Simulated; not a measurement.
A structure of PtSe2 on WS2 (WS2 trigonal-prismatic (1H); PtSe2 octahedral (1T); layers strained to one cell) off equilibrium:

```
CELL_PARAMETERS angstrom
      6.31872     0.00000     0.00000
     -3.15936     5.47217     0.00000
      0.00000     0.00000    26.96000
ATOMIC_POSITIONS crystal
  S  0.33333 0.16667 0.33383
  S  0.33333 0.66667 0.33383
  S  0.83333 0.16667 0.33383
  S  0.83333 0.66667 0.33383
  W  0.16667 0.33333 0.39206
  W  0.16667 0.83333 0.39206
  W  0.66667 0.33333 0.39206
  W  0.66667 0.83333 0.39206
  S  0.33333 0.16667 0.45030
  S  0.33333 0.66667 0.45030
  S  0.83333 0.16667 0.45030
  S  0.83333 0.66667 0.45030
  Se 0.33333 0.00000 0.56899
  Se 0.66667 0.66667 0.56899
  Se 0.00000 0.33333 0.56899
  Pt 0.00000 0.00000 0.61758
  Pt 0.33333 0.66667 0.61758
  Pt 0.66667 0.33333 0.61758
  Se 0.33333 0.33333 0.66617
  Se 0.66667 0.00000 0.66617
  Se 0.00000 0.66667 0.66617
```

All values below come from PBE+D3(BJ) (plane waves to 420 eV, PAW). Spin–orbit coupling is left out. Its k-point mesh 6×6×1, Fermi–Dirac width 0.01 eV. A dipole correction is on.

**Question.** What forces act on the atoms (eV/Å, in the order given)?

**Answer.** 
```json
[
 {"atom": "S1", "Fx": "0.001", "Fy": "0.004", "Fz": "-0.122"},
 {"atom": "S2", "Fx": "0.000", "Fy": "0.000", "Fz": "-0.112"},
 {"atom": "S3", "Fx": "-0.004", "Fy": "-0.001", "Fz": "-0.122"},
 {"atom": "S4", "Fx": "0.003", "Fy": "-0.003", "Fz": "-0.122"},
 {"atom": "W5", "Fx": "-0.007", "Fy": "-0.011", "Fz": "0.029"},
 {"atom": "W6", "Fx": "-0.006", "Fy": "0.012", "Fz": "0.029"},
 {"atom": "W7", "Fx": "0.000", "Fy": "0.000", "Fz": "0.046"},
 {"atom": "W8", "Fx": "0.013", "Fy": "-0.001", "Fz": "0.029"},
 {"atom": "S9", "Fx": "-0.055", "Fy": "0.070", "Fz": "0.041"},
 {"atom": "S10", "Fx": "0.000", "Fy": "0.000", "Fz": "0.200"},
 {"atom": "S11", "Fx": "-0.033", "Fy": "-0.083", "Fz": "0.041"},
 {"atom": "S12", "Fx": "0.088", "Fy": "0.013", "Fz": "0.041"},
 {"atom": "Se13", "Fx": "0.055", "Fy": "-0.106", "Fz": "-0.524"},
 {"atom": "Se14", "Fx": "-0.120", "Fy": "0.006", "Fz": "-0.524"},
 {"atom": "Se15", "Fx": "0.065", "Fy": "0.101", "Fz": "-0.524"},
 {"atom": "Pt16", "Fx": "0.000", "Fy": "0.000", "Fz": "-0.088"},
 {"atom": "Pt17", "Fx": "0.000", "Fy": "0.000", "Fz": "-0.014"},
 {"atom": "Pt18", "Fx": "0.000", "Fy": "0.000", "Fz": "-0.119"},
 {"atom": "Se19", "Fx": "0.005", "Fy": "-0.013", "Fz": "0.606"},
 {"atom": "Se20", "Fx": "0.009", "Fy": "0.011", "Fz": "0.606"},
 {"atom": "Se21", "Fx": "-0.014", "Fy": "0.002", "Fz": "0.606"}
]
```
